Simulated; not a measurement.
LuIr₂ (Fd-3m, No. 227), treated with r²SCAN (plane waves, PAW).

Run with plane-wave cutoff 560 eV, 14×14×14 k mesh, Fermi–Dirac smearing 0.05 eV, no spin polarisation, scalar-relativistic PAW data made under PBE.

Cell (relaxed at this level):

```cif
data_Ir16Lu8
_chemical_formula_sum 'Lu8 Ir16'
_space_group_name_H-M_alt 'Fd-3m :1'
_space_group_IT_number 227
_space_group_name_Hall 'F 4d 2 3 -1d'
_cell_length_a 7.46410
_cell_length_b 7.46410
_cell_length_c 7.46410
_cell_angle_alpha 90.000
_cell_angle_beta 90.000
_cell_angle_gamma 90.000
loop_
_atom_site_label
_atom_site_type_symbol
_atom_site_symmetry_multiplicity
_atom_site_Wyckoff_symbol
_atom_site_fract_x
_atom_site_fract_y
_atom_site_fract_z
_atom_site_occupancy
Lu1 Lu 8 a 0.00000 0.00000 0.00000 1
Ir1 Ir 16 d 0.62500 0.62500 0.62500 1
```
(The calculation used a cell of 6 atoms; values per cell refer to that cell.)

Question: Give the computed bulk modulus.

Answer: 
- bulk modulus = 226 GPa

The run finds no gap.

Note: the bulk modulus is −V dP/dV from two relaxed cells at ±2 % in volume.

Spin–orbit coupling is not included.

Static lattice: no zero-point or thermal effects.
